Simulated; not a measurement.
Output of an unnamed-code run (abridged):

```
WARN basis.ecutwfc = 420 eV, the default
WARN dft: RAYON_NUM_THREADS=1 ignored (pool sized by the plan → 1); use --threads N
Pseudopotentials: kind: paw
Pseudopotential: Ga, paw, valence charge 13
Pseudopotential: Bi, paw, valence charge 15
Crystal: 2 atoms, lattice volume = 64.477 Å³
Basis set: ecut = 420 eV, 1243 PW (Γ)
Bands: 18, of which v1, the nominal top of the filled ones, is band 14 counted from 1 (13 counted from 0)
Symmetry: 24 space group operations
Space group: F-43m (ITA 216), of the structure as read, at distance tolerance 4.0e-5 Å
k-points: 72 of 1728 (time reversal used)
PAW frozen core: Ga, regenerated for the run's functional, and the local potential with it
PAW frozen core: Bi, regenerated for the run's functional, and the local potential with it
Initial density: superposition of atomic densities (chi_scale 0.1, normalization cell, long waves kept (reshape's long-wave potential 0.00 eV rms))
Initial wavefunctions: pseudopotential atomic-orbital guess
Eigensolver: davidson
Functional: x = slater, c = lda
SCF iter   1: F=—  HF=-15794.822169 eV  |F-HF|=—  |Δ(HF+E_count)|=         —  Δρ=2.49e-2  dr2=3.81e-1  ethr=3.10e-3  ⟨swp⟩=5.6  Hψ=6562  notcnv=0
all-band conjugate gradients solve this SCF's bands
preconditioner: auto → Kerker (q_TF=auto, 2.374 Å⁻¹)
SCF iter   2: F=—  HF=-15794.755765 eV  |F-HF|=—  |Δ(HF+E_count)|=   6.64e-2  Δρ=1.52e-2  dr2=1.64e-1  ethr=1.36e-3  ⟨swp⟩=1.0  Hψ=1872  notcnv=0
SCF iter   3: F=—  HF=-15794.707156 eV  |F-HF|=—  |Δ(HF+E_count)|=   4.86e-2  Δρ=2.68e-3  dr2=1.25e-2  ethr=5.87e-4  ⟨swp⟩=2.5  Hψ=2082  notcnv=0
SCF iter   4: F=—  HF=-15794.707163 eV  |F-HF|=—  |Δ(HF+E_count)|=   6.71e-6  Δρ=2.66e-3  dr2=3.74e-3  ethr=4.46e-5  ⟨swp⟩=2.0  Hψ=1946  notcnv=0
SCF iter   5: F=—  HF=-15794.705130 eV  |F-HF|=—  |Δ(HF+E_count)|=   2.03e-3  Δρ=7.79e-4  dr2=8.50e-4  ethr=1.34e-5  ⟨swp⟩=2.0  Hψ=1793  notcnv=0
SCF iter   6: F=—  HF=-15794.705118 eV  |F-HF|=—  |Δ(HF+E_count)|=   1.18e-5  Δρ=2.20e-4  dr2=2.63e-5  ethr=3.04e-6  ⟨swp⟩=2.0  Hψ=1940  notcnv=0
SCF iter   7: F=—  HF=-15794.705146 eV  |F-HF|=—  |Δ(HF+E_count)|=   2.77e-5  Δρ=5.11e-5  dr2=1.89e-6  ethr=9.38e-8  ⟨swp⟩=2.0  Hψ=1908  notcnv=0
SCF iter   8: F=-15794.705148 eV  HF=-15794.705148 eV  |F-HF|=5.78e-8  |Δ(HF+E_count)|=   1.65e-6  Δρ=9.61e-6  dr2=6.06e-8  ethr=3.57e-10  ⟨swp⟩=4.0  Hψ=6739  notcnv=0
SCF 1 converged in 8 iterations: F = -15794.705148 eV  dr2 = 6.06e-8
SCF converged after 8 iterations
Free energy (F): -15794.705148 eV
Harris-Foulkes:  -15794.705148 eV  (|F-HF|=5.78e-8)
Internal energy: -15794.701020 eV  (E = F + TS)
E sigma→0 (E₀):  -15794.703084 eV
Entropy (-TS):   -0.004128 eV (-2.064 meV/atom)
Fermi energy:    7.143245 eV
--- Per-component energies (eV) ---
  E_band       = -216.402133
  E_kinetic    = 367.787085
  E_local      = -3201.603101  (includes V_loc(G=0)·N_el)
  E_nonlocal   = 318.475016
  E_hartree    = 1594.663138
  E_xc         = -212.737634
  E_vxc        = -186.653645  (∫ρ·V_xc dr)
  E_paw        = -12265.993262  (= ΣΔE_a)
  E_vpaw       = -703.730671  (= ΣTr[D̂ρ^β])
  E_aug_tail   = -0.000011  (compensation charges beyond the density's cutoff)
  E_ewald      = -2397.015911
  E_core_change = 1.723660  (= ΣΔE_core)
  E_smearing   = -0.004128  (= −TS)
  E_closure    = 0.000000  (closes the sum)
  Σ components = -15794.705148   (vs F -15794.705148, Δ=0.00e0)
--- Forces (eV/Å), atoms counted from 1 ---
  atom   1  Ga    -0.00000000    -0.00000000    -0.00000000
  atom   2  Bi     0.00000000    -0.00000000    -0.00000000
  max |Σ_I F_I| component: 9.24e-17 eV/Å
--- Stress (GPa, compression-positive) ---
       -1.948276      -0.000000      -0.000000
       -0.000000      -1.948276       0.000000
       -0.000000       0.000000      -1.948276
  P = ⅓ Tr σ = -1.9483 GPa (-19.483 kbar)
  The stress holds the Pulay correction. Without it, at fixed plane waves, as pw.x and ABINIT print it: P = -1.9616 GPa
--- Band table (eV; the first three rows and the last of 72) ---
  k-point 0: bands = ["-15.3367", "-15.3367", "-15.3367", "-15.2997", "-15.2997", "-7.9283", "-7.9283", "-7.9283", "-7.8915", "-7.8915", "-5.0488", "5.2398", "7.2852", "7.2852", "7.2852", "9.9515", "9.9515", "9.9515"]
  k-point 1: bands = ["-15.3367", "-15.3362", "-15.3362", "-15.2995", "-15.2995", "-7.9311", "-7.9277", "-7.9277", "-7.8916", "-7.8916", "-4.9915", "4.7381", "7.1690", "7.1690", "7.4365", "10.0649", "10.1066", "10.1066"]
  k-point 2: bands = ["-15.3366", "-15.3350", "-15.3350", "-15.2992", "-15.2992", "-7.9386", "-7.9259", "-7.9259", "-7.8920", "-7.8920", "-4.8260", "3.7457", "6.9038", "6.9038", "7.4327", "10.4523", "10.4523", "10.6568"]
  k-point 71: bands = ["-15.3363", "-15.3318", "-15.3225", "-15.3009", "-15.2944", "-7.9818", "-7.9126", "-7.9110", "-7.8957", "-7.8945", "-3.4381", "0.7023", "4.1312", "4.3759", "10.5424", "10.7272", "11.4953", "11.8350"]
```

The structure:

```
CELL_PARAMETERS angstrom
      0.00000     3.18267     3.18267
      3.18267     0.00000     3.18267
      3.18267     3.18267     0.00000
ATOMIC_POSITIONS crystal
  Ga 0.25000 0.25000 0.25000
  Bi 0.00000 0.00000 0.00000
```

Q: What input produced this log?

A: Other spellings and defaults could give the same log, and not every line can be read from it. The input that was run (DFT, LDA (PW92), plane waves, PAW files made with PBE):

Unnamed-code input:
```yaml
crystal:
  lattice:
    - [0.000000, 3.182665, 3.182665]
    - [3.182665, 0.000000, 3.182665]
    - [3.182665, 3.182665, 0.000000]
  atoms:
    - { symbol: Ga, position_ang: [1.591333, 1.591333, 1.591333] }
    - { symbol: Bi, position_ang: [0.000000, 0.000000, 0.000000] }
kpoints:
  mp_grid:
    grid: [12, 12, 12]
hamiltonian:
  xc: lda
  pseudopotentials:
    paw: { folder: ./paw }
    kind: paw
scf:
  occupations:
    method: gaussian
    width: 0.2
output:
  forces: true
  eigenvalues: true
  stress: true
```

The starting cell comes from a database of computed structures (which also holds hypothetical and non-ambient phases and stackings), without a prior relaxation at this level. Spin-orbit coupling is off. The unnamed code's pressure includes its estimate of the finite-basis (Pulay) stress.

The unnamed code is a program for electronic structure.
